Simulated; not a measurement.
Consider an 8-atom supercell of Rh in the fcc (Cu type) structure (space group Fm-3m, No. 225; a = 3.830 Å) at its relaxed geometry.

Computed with PBE (PAW, no spin-orbit coupling), earlier PAW set.

It is then changed as follows: one Rh atom is added in an open site, starting 1.63 Å from the nearest host atom, atoms relaxed at fixed cell, starting from a slightly rattled geometry.

Q: What happens to the final site of the added atom and largest displacement of a host atom from its site in the perfect cell?

A: The final site of the added atom comes out as 14 Rh at 2.17–3.32 Å; the largest displacement of a host atom from its site in the perfect cell comes out as 0.49 Å.

In so small a cell the defect repeats every few ångströms: this is an ordered compound, not a dilute defect. The final runs are not spin-polarised. The defect cell is not spin-polarised.
